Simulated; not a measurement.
Starting structure for SiH4 on the (0001) surface of beta Si3N4 (outer Si closed by NH2 and outer N by H; a constructed slab, bottom: 4 N + 3 Si), one in a cell of 51 Å², started at the site 'top H'.

Host crystal: beta Si3N4, with a band gap (PBE, scalar-relativistic without spin-orbit coupling).

```yaml
crystal:
  lattice:
    - [7.66371, 0.00000, 0.00000]
    - [-3.83185, 6.63697, 0.00000]
    - [0.00000, 0.00000, 27.50000]
  atoms:
    - { symbol: N, position: [0.02930, 0.69225, 0.42186] }
    - { symbol: N, position: [0.30979, 0.33713, 0.42186] }
    - { symbol: N, position: [0.66490, 0.97277, 0.42186] }
    - { symbol: N, position: [0.66800, 0.33405, 0.41242] }
    - { symbol: Si, position: [0.40849, 0.17861, 0.41826] }
    - { symbol: Si, position: [0.77208, 0.59356, 0.41826] }
    - { symbol: Si, position: [0.82344, 0.22999, 0.41826] }
    - { symbol: N, position: [0.33467, 0.66739, 0.47095] }
    - { symbol: N, position: [0.33044, 0.03787, 0.47169] }
    - { symbol: N, position: [0.70938, 0.67161, 0.47169] }
    - { symbol: N, position: [0.96419, 0.29271, 0.47169] }
    - { symbol: Si, position: [0.18117, 0.77606, 0.47285] }
    - { symbol: Si, position: [0.22600, 0.40521, 0.47285] }
    - { symbol: Si, position: [0.59685, 0.82089, 0.47285] }
    - { symbol: N, position: [0.03848, 0.70873, 0.52650] }
    - { symbol: N, position: [0.29329, 0.32983, 0.52651] }
    - { symbol: N, position: [0.67222, 0.96358, 0.52650] }
    - { symbol: N, position: [0.66800, 0.33406, 0.52724] }
    - { symbol: Si, position: [0.40582, 0.18054, 0.52535] }
    - { symbol: Si, position: [0.77668, 0.59624, 0.52534] }
    - { symbol: Si, position: [0.82151, 0.22539, 0.52535] }
    - { symbol: N, position: [0.33465, 0.66738, 0.58577] }
    - { symbol: N, position: [0.33771, 0.02867, 0.57634] }
    - { symbol: N, position: [0.69287, 0.66431, 0.57633] }
    - { symbol: N, position: [0.97337, 0.30914, 0.57635] }
    - { symbol: Si, position: [0.17921, 0.77145, 0.57993] }
    - { symbol: Si, position: [0.23059, 0.40788, 0.57994] }
    - { symbol: Si, position: [0.59415, 0.82282, 0.57993] }
    - { symbol: H, position: [0.07817, 0.62237, 0.39805] }
    - { symbol: H, position: [0.37965, 0.45587, 0.39805] }
    - { symbol: H, position: [0.54616, 0.92392, 0.39806] }
    - { symbol: N, position: [0.34012, 0.02504, 0.36702] }
    - { symbol: H, position: [0.39669, 0.09869, 0.33505] }
    - { symbol: H, position: [0.19203, 0.91789, 0.36402] }
    - { symbol: N, position: [0.68690, 0.66200, 0.36703] }
    - { symbol: H, position: [0.70417, 0.60562, 0.33505] }
    - { symbol: H, position: [0.72783, 0.81010, 0.36406] }
    - { symbol: N, position: [0.97703, 0.31512, 0.36703] }
    - { symbol: H, position: [0.90336, 0.29778, 0.33505] }
    - { symbol: H, position: [0.08422, 0.27421, 0.36407] }
    - { symbol: H, position: [0.45639, 0.07756, 0.60016] }
    - { symbol: H, position: [0.62299, 0.54557, 0.60014] }
    - { symbol: H, position: [0.92453, 0.37902, 0.60016] }
    - { symbol: N, position: [0.02560, 0.68624, 0.63117] }
    - { symbol: H, position: [0.91843, 0.72717, 0.63413] }
    - { symbol: H, position: [0.09929, 0.70356, 0.66314] }
    - { symbol: N, position: [0.31586, 0.33962, 0.63118] }
    - { symbol: H, position: [0.27483, 0.19153, 0.63424] }
    - { symbol: H, position: [0.29901, 0.39646, 0.66313] }
    - { symbol: N, position: [0.66252, 0.97636, 0.63117] }
    - { symbol: H, position: [0.81061, 0.08351, 0.63416] }
    - { symbol: H, position: [0.60608, 0.90264, 0.66314] }
    - { symbol: Si, position: [0.09929, 0.70356, 0.74314] }
    - { symbol: H, position: [0.28197, 0.70356, 0.72496] }
    - { symbol: H, position: [0.09929, 0.88623, 0.72496] }
    - { symbol: H, position: [0.91661, 0.52088, 0.72496] }
    - { symbol: H, position: [0.09929, 0.70356, 0.79732] }
```

Computed with PBE with D3(BJ) dispersion (plane waves to 420 eV, PAW).

Set-up: 57 atoms, 9.0 Å thick at the start with caps and adatoms under the adsorbate (thin: gaps and levels are the slab's own); mesh 3x3x1; 0.01 eV smearing; dipole correction on; 26 atoms held, the rest relaxed; no symmetry held; no spin, no spin-orbit, no U. Held atoms (counted from 1): 1, 2, 3, 4, 5, 6, 7, 8, 9, 10, 11, 12, 13, 14, 29, 30, 31, 32, 33, 34, 35, 36, 37, 38, 39, 40.

**Question.** Which atoms move most when this structure relaxes, how far, and what energy is gained?

**Answer.** the energy falls by 0.18 eV. At the end no host atom lies within bonding distance. In D3-corrected PBE this state lies 0.04 eV over the lowest of the starts that converged ('hollow H-H-H'). Moves over a fifth of the largest (Å, atoms counted from 1):

| atom | Δx | Δy | Δz |
|---|---|---|---|
| H56 | 0.78 | -0.62 | 1.15 |
| H57 | 1.36 | -0.06 | 0.25 |
| Si53 | 0.74 | -0.51 | 0.46 |
| H55 | 0.43 | -0.70 | 0.53 |
| H54 | 0.40 | -0.61 | -0.09 |

Path of the relaxation:

| step | E − E_final (eV) | largest force component (eV/Å) |
|---|---|---|
| 1 | 0.181 | 0.517 |
| 5 | 0.032 | 0.041 |
| 7 | 0.026 | 0.107 |
| 10 | 0.024 | 0.021 |
| 12 | 0.023 | 0.019 |
| 15 | 0.021 | 0.144 |
| 17 | 0.015 | 0.084 |
| 20 | 0.000 | 0.028 |
